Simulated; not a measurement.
Pt: response to strain

Consider Pt in the fcc (Cu type) structure (space group Fm-3m, No. 225; a = 3.972 Å; relaxed with 0.1 eV smearing). Axes: x, y, z lie along the cube axes.

Strains are applied to the cell and any free atomic positions relax.

Level of theory: PBE (PAW, no spin-orbit coupling).

Notes on the quantities. pressure: mean of the normal stresses, compression positive; energy relative to the base: free energy F.

| change | pressure | shortest interatomic distance | energy relative to the base |
|---|---|---|---|
| base | 0.0 GPa | 2.809 Å | 0 meV/atom |
| uniaxial strain ε_zz = −2.50 % | 6.7 GPa | 2.774 Å | +9.9 meV/atom |
| uniaxial strain ε_zz = −2.00 % | 5.3 GPa | 2.781 Å | +6.3 meV/atom |
| uniaxial strain ε_zz = −1.50 % | (withheld) | 2.788 Å | +3.5 meV/atom |
| uniaxial strain ε_zz = −0.50 % | 1.3 GPa | 2.802 Å | +0.4 meV/atom |
| uniaxial strain ε_zz = +0.50 % | -1.2 GPa | 2.809 Å | +0.4 meV/atom |
| uniaxial strain ε_zz = +1.00 % | -2.4 GPa | 2.809 Å | +1.5 meV/atom |
| uniaxial strain ε_zz = +1.50 % | -3.5 GPa | 2.809 Å | +3.3 meV/atom |
| uniaxial strain ε_zz = +2.50 % | -5.6 GPa | 2.809 Å | (withheld) |
| uniaxial strain ε_zz = +3.00 % | -6.6 GPa | 2.809 Å | +13 meV/atom |

Question: Complete the table.

Answer: 
- uniaxial strain ε_zz = −1.50 %, pressure: 3.9 GPa
- uniaxial strain ε_zz = +2.50 %, energy relative to the base: +8.9 meV/atom

No phonon test of stability was made. The final runs are not spin-polarised. Pt lies near a magnetic instability that expansion can trigger; it was not tested.
